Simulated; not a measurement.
The slab is Ru(0001), 3x3 cell, 3 layers, lowest layer fixed; cell 8.1 x 8.1 Å at 60°; about 4 Å thick over the host's atoms, 9 atoms held. Computed with PBE-D3(BJ) (plane waves to 420 eV, PAW). Sampling: 4x4x1 k points. The slab states were run without spin polarisation. Results hold for this slab, coverage and mesh. Electronic energies at 0 K: ends relaxed, saddle points by climbing-image NEB or a search from the band's top, no zero-point energy. The saddle order is not shown. The ends were relaxed from one prepared geometry each.

Elementary step: F adatom hops by one surface period along a (2.7 Å).

Relaxed start, atoms near the reaction:

```
atom    x (Å)  y (Å)  z (Å)
------  -----  -----  -----
Ru(0)   4.030  7.026  5.135
Ru(7)   5.397  6.236  3.062
Ru(9)   6.750  7.011  5.143
Ru(13)  6.750  3.894  3.062
Ru(15)  5.402  4.678  5.142
Ru(16)  8.102  6.236  3.062
Ru(18)  9.469  7.026  5.134
Ru(21)  6.750  2.316  5.135
Ru(24)  8.096  4.678  5.143
F(a0)   6.747  5.454  6.817
```

### Question
What does the calculation give for this step?

### Answer
Barrier 0.08 eV forward and 0.08 eV back, reaction energy 0.00 eV. The end is a site of the same kind as the start; an exactly equivalent site would give a reaction energy of zero.
